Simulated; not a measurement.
F on the 1x1 (0001) surface of TiB2 (cut with top plane 2 B), one in a 1x1 cell, energies for each (8.0 Å²). Energies are against ½ F2(g), without zero-point or thermal terms; each row is named by its start.

Computed with PBE (plane waves to 420 eV, PAW).

Model: slab of 12 atoms with the F, 9.5 Å thick at the start under the adsorbate (thin: gaps and levels are the slab's own), 10x10x1 mesh, Fermi-Dirac 0.1 eV, dipole correction, 5 atoms held, the rest relaxed; each run with such symmetry as its start has; no spin, no spin-orbit, no U, no dispersion correction.

A negative adsorption energy means that the adsorbate is more stable on the surface than in its reference. Heights count from the host atoms within 0.3 Å of the top one.

| starting site | E_ads (eV) | height (Å) | nearest host atom (Å) | bonded to | Δ work function (eV) | lateral drift (Å) |
|---|---|---|---|---|---|---|
| top B | -3.20 | 1.38 | B 1.38 | B | 1.56 | 0.0 |
| over Ti at depth 1.5 Å (centre of the B ring, where symmetry holds the adsorbate) | -0.84 | 1.52 | B 2.32 | no single atom; the B ring around it, at 2.32 Å | 2.45 | 0.0 |
| midway between the centre of the B ring and a B atom | -3.20 | 1.38 | B 1.38 | B | 1.56 | 0.9 |
